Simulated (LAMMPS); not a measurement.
Size effects in liquid SiC (melted from zinc blende) at 3190 K and zero pressure.

All values are model results, not measurements: classical MD, pair style gw, file SiC.gw, run in LAMMPS.

```
atoms                volume  first peak of g(r), C-Si                         D(C)                        D(Si)  rough cost (core-seconds per simulated ps)
-----  --------------------  ------------------------  ---------------------------  ---------------------------  ------------------------------------------
64     11.90 ± 0.09 Å³/atom        1.88 Å, height 5.6    (2.5 ± 0.3) × 10^-5 cm²/s    (1.2 ± 0.2) × 10^-5 cm²/s                                         0.5
216    11.94 ± 0.03 Å³/atom        1.92 Å, height 4.9    (2.0 ± 0.2) × 10^-5 cm²/s    (1.6 ± 0.1) × 10^-5 cm²/s                                         1.4
1000   11.96 ± 0.02 Å³/atom        1.91 Å, height 5.2  (2.56 ± 0.04) × 10^-5 cm²/s  (1.87 ± 0.09) × 10^-5 cm²/s                                           4
```

Periodic images slow diffusion in small cells, by a term that falls as 1/L. Here only D(Si) rises steadily with size. The dip of D(C) at 216 atoms and the changes in the peak's height follow no trend with size and are best read as sampling noise. Costs are rough.

Caution: at ambient pressure real SiC sublimes or decomposes before or as it melts, so this liquid is the model's.

Errors of D are the spread over four groups of atoms in one short run; a floor of about 5 %, a picked value, is safer.

Errors shown are sampling errors alone.
